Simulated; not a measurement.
Partial pair distribution functions of a relaxed model of amorphous silicon nitride (Si45N60), broadened by 0.06 Å; density 2.99 g/cm³. Computed with PBE, scalar-relativistic without spin-orbit coupling (plane waves to 420 eV, PAW).

Preparation: random packing, a CHGNet melt and quench, and a DFT relaxation. N atoms were pushed apart under 1.9 Å during the dynamics, to hinder bonds among them. The hot cell started wider than the set density and was brought back towards it in steps. It is the lowest in DFT energy of 2 quenches. It is a model cell: composition and starting density were chosen by hand, and all elements were melted together. No dispersion term was used. Its density started from a set value of 2.99 and ended at 2.99 g/cm³. The quench (nominally 300 K/ps over its main leg) was far faster than any real one, so the model tends to hold more defects than a real film. One small periodic cell is one sample of the glass; other quenches scatter about these values. The volume was held where the preparation left it and the shape relaxed, at a PBE pressure of 2.1 GPa. Stress components on the final sampling reach 2.1 GPa.

| r (Å) | g Si-N | g Si-Si | g N-N |
|---|---|---|---|
| 1.45 | 0.00 | 0.00 | 0.00 |
| 1.55 | 0.22 | 0.00 | 0.00 |
| 1.65 | 4.52 | 0.00 | 0.00 |
| 1.75 | 10.67 | 0.00 | 0.00 |
| 1.85 | 4.17 | 0.00 | 0.00 |
| 1.95 | 0.53 | 0.00 | 0.00 |
| 2.05 | 0.13 | 0.00 | 0.00 |
| 2.15 | 0.05 | 0.00 | 0.00 |
| 2.25 | 0.00 | 0.05 | 0.02 |
| 2.35 | 0.00 | 0.40 | 0.32 |
| 2.45 | 0.00 | 1.02 | 0.84 |
| 2.55 | 0.01 | 0.78 | 1.22 |
| 2.65 | 0.08 | 0.44 | 1.93 |
| 2.75 | 0.13 | 0.94 | 3.02 |
| 2.85 | 0.16 | 2.36 | 3.22 |
| 2.95 | 0.26 | 2.84 | 2.67 |
| 3.05 | 0.47 | 2.91 | 1.81 |
| 3.15 | 0.89 | 2.70 | 1.42 |
| 3.25 | 1.02 | 1.55 | 0.95 |
| 3.35 | 1.04 | 1.07 | 0.63 |
| 3.45 | 1.25 | 0.74 | 0.51 |
| 3.55 | 1.37 | 0.21 | 0.55 |
| 3.65 | 1.19 | 0.06 | 0.60 |
| 3.75 | 1.06 | 0.24 | 0.46 |
| 3.85 | 1.32 | 0.33 | 0.48 |
| 3.95 | 1.34 | 0.59 | 0.45 |
| 4.05 | 1.52 | 0.83 | 0.53 |
| 4.15 | 1.61 | 0.95 | 0.72 |
| 4.25 | 1.59 | 0.89 | 0.88 |
| 4.35 | 1.59 | 0.96 | 0.82 |
| 4.45 | 1.40 | 0.93 | 0.78 |
| 4.55 | 1.14 | 0.94 | 0.78 |
| 4.65 | 0.98 | 1.08 | 0.97 |
| 4.75 | 0.72 | 1.04 | 1.35 |
| 4.85 | 0.62 | 1.17 | 1.42 |
| 4.95 | 0.57 | 1.49 | 1.25 |
| 5.05 | 0.55 | 1.43 | 1.31 |
| 5.15 | 0.56 | 1.24 | 1.24 |
| 5.25 | 0.65 | 1.08 | 1.38 |

Within 2.18 Å each Si has 4.04 N neighbours on average.
